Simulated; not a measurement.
**In2Ge2O7, pressure series**

Consider In$_{2}$Ge$_{2}$O$_{7}$ (space group C2/m, No. 12; a = 6.6545 Å, b = 8.8680 Å, c = 4.9603 Å, α = γ = 90.00°, β = 102.08°).

Cell and atoms are relaxed at each pressure.

Calculations: PBEsol/PAW, no SOC, earlier PAW set. Band edges are read on the Γ-centred 5 × 5 × 6 k-mesh, so extrema between its points are missed, and direct or indirect holds for this mesh.

Computed cases, in order: pressure −2 GPa; 0 GPa (base); pressure 0.9 GPa; pressure 4.5 GPa; pressure 9 GPa; pressure 15 GPa; pressure 22.5 GPa.

Between which two neighbouring cases does the gap turn between direct and indirect?

Between pressure 4.5 GPa (2.24 eV, direct at Γ) and pressure 9 GPa (2.38 eV, indirect, k = (0.200, 0.200, 1/3) in the run's primitive reciprocal basis → Γ). The whole series: pressure −2 GPa: 1.87 eV, direct at Γ; 0 GPa (base): 1.99 eV, direct at Γ; pressure 0.9 GPa: 2.04 eV, direct at Γ; pressure 4.5 GPa: 2.24 eV, direct at Γ; pressure 9 GPa: 2.38 eV, indirect, k = (0.200, 0.200, 1/3) in the run's primitive reciprocal basis → Γ; pressure 15 GPa: 2.47 eV, indirect, k = (0.200, 0.200, 1/3) in the run's primitive reciprocal basis → Γ; pressure 22.5 GPa: 2.42 eV, indirect, k = (0.200, 0.200, 1/3) in the run's primitive reciprocal basis → Γ.

Load acts through the strain it causes; cell and atoms are relaxed under it. No phonon test of stability was made. No other phases were tried under pressure.
